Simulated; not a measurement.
Take Li$_{2}$S in the anti-fluorite structure (space group Fm-3m, No. 225; a = 5.655 Å) as the base. Axes: x, y, z lie along the cube axes.

Method: PBEsol (PAW, spin-orbit coupling left out).

It is then changed as follows: an isotropic linear strain of +2.50 %, atoms relaxed at fixed cell.

Task: Predict the stress tensor and what it implies for the stiffness.

Result: Stress of the strained cell less that of the base (GPa, compression positive):
```
  -2.70    0.00    0.00
   0.00   -2.70    0.00
   0.00    0.00   -2.70
```

Then B = −ΔP/(ΔV/V₀) with ΔV/V₀ = 0.0769 gives secant stiffness values (nonlinear terms included at this strain): B ≈ 35 GPa.

As a check, the harmonic strain energy −½ V₀ Δσ:ε is 9.5 meV/atom; the computed energy rise is 10 meV/atom.

Whether these cells are dynamically stable was not tested.
